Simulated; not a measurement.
The starting structures come from a database of crystals and need not be the phases stable at ambient conditions.

 Where the default PAW files enter, the runs use the earlier of the program's two default sets.

By PBEsol, the system below comes out a metal.

Without scattering a metal conducts by its projected Fermi surface.

Given:

```
CELL_PARAMETERS angstrom
      2.98807     0.00000     0.00000
      0.00000     4.22577     0.00000
      0.00000     2.11288     2.11288
ATOMIC_POSITIONS crystal
  Ti 0.50000 0.50000 0.00000
  Ni 0.00000 0.00000 0.00000
```

Space group of this cell: Pm-3m, CsCl type. The cell is taken as given; by PBEsol its mean pressure is -3.0 GPa.

The current flows along the normal of the first two printed cell vectors, the (110) plane of the conventional cell. No spin-orbit coupling; the value is a mean over 0.1 eV about the Fermi level.

Task: Give the ballistic conductance per area that the program with PBEsol yields.

Result: 1.4 × 10¹⁵ S/m² for both spins.
